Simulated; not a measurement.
Related cells compared by their band gap.

Cell A: TiO2 (rutile, P4₂/mnm), 6 atoms in the cell; spin state with PBE: run without spin, k-point mesh 12×8×8 on the run's own vectors.
TiO$_{2}$ is modelled in the tetragonal space group P4₂/mnm (No. 136), the rutile structure, Pearson symbol tP6. Conventional cell: a = b = 4.6433 Å, c = 2.9639 Å, α = β = γ = 90.00°. Ti on 2a is coordinated by 6 O at 1.958–2.004 Å (octahedral). O on 4f is surrounded by 3 Ti at 1.958–2.004 Å (trigonal planar). (Neighbours: up to the widest gap in distance over summed covalent radii, below 1.35, at either atom; cation-cation and far metal-metal contacts left out.)

Cell B: TiO2 (Pbcn), 12 atoms in the cell; spin state with PBE: run without spin, k-point mesh 8×8×6 on the run's own vectors.
```
CELL_PARAMETERS angstrom
     -4.57919     0.00000     0.00000
      0.00000     0.00000    -4.92335
      0.00000    -5.57352     0.00000
ATOMIC_POSITIONS crystal
  Ti 0.50000 0.25000 0.32257
  Ti 0.50000 0.75000 0.67743
  Ti 0.00000 0.75000 0.17743
  Ti 0.00000 0.25000 0.82257
  O  0.27112 0.91904 0.38049
  O  0.72888 0.08096 0.61951
  O  0.22888 0.41904 0.11951
  O  0.77112 0.58096 0.88049
  O  0.77112 0.08096 0.11951
  O  0.22888 0.91904 0.88049
  O  0.72888 0.58096 0.38049
  O  0.27112 0.41904 0.61951
```

Computed with an electronic-structure code (plane waves, PAW), the program's default PAW set, cutoff 500 eV. The structures are at rest with PBE; other levels are single points on them. Neutral cells; Fermi-Dirac smearing of at most 0.05 eV in the solids, energies taken to zero width. The lattices are those relaxed with PBE, so at other levels the solids can be strained. Cells are local rest points, mostly with their start's symmetry. A dispersion term ran beside these levels; it doesn't touch the electrons. Gaps are highest filled to lowest empty Kohn-Sham level on the run's k-point mesh, states of defects and surfaces included; edges off the mesh make the true gap smaller, and under 0.08 eV counts as none; a gap is called direct where the least direct separation is within 0.02 eV of it.

What does r2SCAN give for the band gap of each cell (eV)?


| cell | r2SCAN |
|---|---|
| A | 2.19 (direct) |
| B | 2.99 (indirect) |

With r2SCAN the value of B exceeds that of A by 0.8 eV.

The program is an electronic-structure code.
